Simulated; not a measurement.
We consider antifluorite Rb2S, described by LDA (plane waves, PAW).

Run with plane-wave cutoff 520 eV, 8×8×8 k mesh, Fermi–Dirac smearing 0.01 eV, scalar-relativistic PAW data made under PBE.

Cell (relaxed at this level):

Rb2S is taken in the cubic space group Fm-3m (No. 225), the anti-fluorite structure, Pearson symbol cF12. Lattice parameters: a = 7.5254 Å, b = 7.5254 Å, c = 7.5254 Å, α = 90.00°, β = 90.00°, γ = 90.00°. Rb on 8c sees 4 S at 3.259 Å (tetrahedral). S on 4a is coordinated by 8 Rb at 3.259 Å (cubic). (Neighbours: up to the widest gap in distance over summed covalent radii, below 1.35, at either atom; cation-cation and far metal-metal contacts left out.)
(The calculation used a cell of 3 atoms; values per cell refer to that cell.)

### Question
Predict the band gap and bulk modulus B0.

### Answer

- band gap: 1.90 eV (on the SCF k mesh)
- bulk modulus B0: 20.7 GPa

Note: the bulk modulus is −V dP/dV from two relaxed cells at ±2 % in volume.

Spin–orbit coupling is not included.

Computed values are for the static lattice.

Computing time: around 40 core-seconds (rough).

The program is an electronic-structure code.
